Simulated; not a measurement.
# Several settings converged on BaAlGeH (P3m1, 4 atoms in the cell)

```
BaAlGeH
1.0
    4.36041     0.00000     0.00000
   -2.18020     3.77622     0.00000
    0.00000     0.00000     5.22380
Ba Al Ge H
1 1 1 1
Direct
  0.33333   0.66667   0.10859
  0.00000   0.00000   0.64135
  0.66667   0.33333   0.55274
  0.00000   0.00000   0.97289
```

Base method: PBEsol, default PAW files made with PBE (plane waves).

Base settings: basis.ecutwfc = 420 eV; kpoints.mp_grid.grid = 7 7 5; hamiltonian.xc = pbesol; hamiltonian.pseudopotentials = {kind: paw} (the program's default PAW files); scf.occupations.method = fixed.

The count of work is k-points × plane waves × bands × iterations; it is no time. Core times come from one kind of shared machine, to one figure; runs under 30 s give none.

**The cutoff for other potential files**

Level: DFT, PBEsol, plane waves, harder PAW files (source: dft) made with PBE.

In this ladder: hamiltonian.pseudopotentials = {kind: paw, source: dft}.

The second cell is the first with its lattice scaled by 0.98.

The mesh stays at the base's, so the ladder's end is converged at best in this setting alone.

The first pressure column holds the program's estimate of the finite-basis (Pulay) stress, which hides part of the cutoff error; the other is without it.

Only quantities that move along the ladder and can be compared are tabulated.

```tsv
basis.ecutwfc	free energy less the last step's (meV/atom)	energy of the compressed cell less the first (meV/atom)	pressure (GPa)	pressure without the Pulay estimate (GPa)	largest difference of a force vector from the last step's (eV/Å)	count of work / last
405 eV	3224.35	-4.92	-2.13	-117.52	0.032	0.11
495 eV	580.07	-1.17	-1.73	-31.04	0.007	0.15
630 eV	22.11	-0.44	-1.64	-3.63	0.001	0.21
765 eV	0.40	-0.46	-1.64	-1.65	0.000	0.28
900 eV	0.25	-0.46	-1.64	-1.64	0.000	0.35
1080 eV	0.16	-0.46	-1.64	-1.64	0.000	0.47
1350 eV	0.05	-0.46	-1.64	-1.64	0.000	0.65
1800 eV	0.00	-0.46	-1.64	-1.64	0.000	1.0
```

Coarsest basis.ecutwfc that holds the forces within 0.02 eV/Å of the last step, with all finer ones: 495 eV, at 0.15 of the last step's count of work; the step before is off by 0.032 eV/Å.

Coarsest basis.ecutwfc that holds the energy of the compressed cell less the first within 2 meV/atom of the last step, with all finer ones: 495 eV, at 0.15 of the last step's count of work; the step before is off by 4.5 meV/atom.

Coarsest basis.ecutwfc that holds the free energy within 2 meV/atom of the last step, with all finer ones: 765 eV, at 0.28 of the last step's count of work; the step before is off by 22 meV/atom.

The energy difference between the two cells stays within 1 meV/atom of the last step's from 495 eV on, the total only from 765 eV on: much of the error is common to both cells and cancels.

At the lowest cutoff the pressure without the Pulay estimate lies 116 GPa under the last step's, the usual sign of Pulay stress in an incomplete plane-wave basis.

**The density cutoff**

The mesh stays at the base's, so the ladder's end is converged at best in this setting alone.

Only quantities that move along the ladder and can be compared are tabulated.

```csv
basis.ecutrho_ratio,free energy less the last step's (meV/atom),pressure (GPa)
2,-7.27,-1.32
3,-0.14,-1.62
4,0.00,-1.63
5,0.00,-1.63
6,0.00,-1.63
8,0.00,-1.63
10,0.00,-1.63
12,0.00,-1.63
16,0.00,-1.63
```

Coarsest basis.ecutrho_ratio that holds the pressure within 0.1 GPa of the last step, with all finer ones: 3; the step before is off by 0.31 GPa.

Coarsest basis.ecutrho_ratio that holds the free energy within 0.5 meV/atom of the last step, with all finer ones: 3; the step before is off by 7.3 meV/atom.

**The relaxed cell against the cutoff**

On BaAlGeH (P3m1, 4 atoms in the cell): atoms on their sites.

In this ladder: relax = cell and atoms.

The mesh stays at the base's, so the ladder's end is converged at best in this setting alone.

Only quantities that move along the ladder and can be compared are tabulated.

```csv
basis.ecutwfc,relaxed volume (Å³/atom),relaxation steps,core time / last (rough)
250 eV,20.806,23,0.8
295 eV,20.688,14,0.7
355 eV,20.656,8,0.5
420 eV,20.652,6,0.5
505 eV,20.649,6,0.6
630 eV,20.648,6,0.8
840 eV,20.648,6,1
```

Coarsest basis.ecutwfc that holds the relaxed volume within 0.103 Å³/atom of the last step, with all finer ones: 295 eV; the step before is off by 0.16 Å³/atom.

On the base run: the starting cell comes from a database of computed structures (which also holds hypothetical and non-ambient phases and stackings), without a prior relaxation at this level. Its lattice was rescaled by up to half a per cent. One atom was moved a little off its site on purpose.

Keys are those of the program.
